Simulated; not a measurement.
**Formation energies oxides**

Each is the energy of the compound less that of its elements in their usual solids (graphite, black P, α-B, solid Br, I and Hg) or diatomic gases, per atom. Values in eV/atom.

Plane-wave PAW calculations with the program, its default PAW set, cutoff 420 eV, 500 eV for r2SCAN. The structures are at rest with r2SCAN; other levels are single points on them. HSE06 runs on coarser k-point meshes, mended by the r2SCAN difference between the two meshes. Some cells are metallic or hold partly filled levels, where a hybrid on a coarse mesh is less sure. Neutral cells; Fermi-Dirac smearing of at most 0.10 eV in the solids, energies taken to zero width. The lattices are those relaxed with r2SCAN, so at other levels the solids can be strained, which adds to the spread. A dispersion term (D3(BJ), or D4 for r2SCAN) was computed beside these levels and is taken off wherever the name lacks it. The PAW files were made for PBE and serve at the other functionals too. Space groups of crystals are read within 0.01 Å. Static lattices, no vibrational contributions. No structure search was made; lower ones may exist. Spin-orbit coupling is left out. † marks rows with a model cell or a structure that isn't matched here to a measured phase.

```json
[
 {"system": "YSiNO2 (P4/mmm) †", "r2SCAN": "-2.53", "HSE06": "-2.40", "PBEsol": "-2.43", "LDA": "-2.73"},
 {"system": "Hf2O3 (P-4m2) †", "r2SCAN": "-3.15", "HSE06": "-3.02", "PBEsol": "-2.96", "LDA": "-3.23"},
 {"system": "TiBiNO2 (P4mm); no spin †", "r2SCAN": "-1.68", "HSE06": "(withheld)", "PBEsol": "-1.60", "LDA": "-1.82"},
 {"system": "BaTiO3 (R3m); no spin", "r2SCAN": "-3.41", "HSE06": "-3.24", "PBEsol": "-3.23", "LDA": "-3.51"}
]
```

Question: Some entries are withheld; supply them.

Answer: 
- TiBiNO2 (P4mm); no spin †, HSE06: -1.53
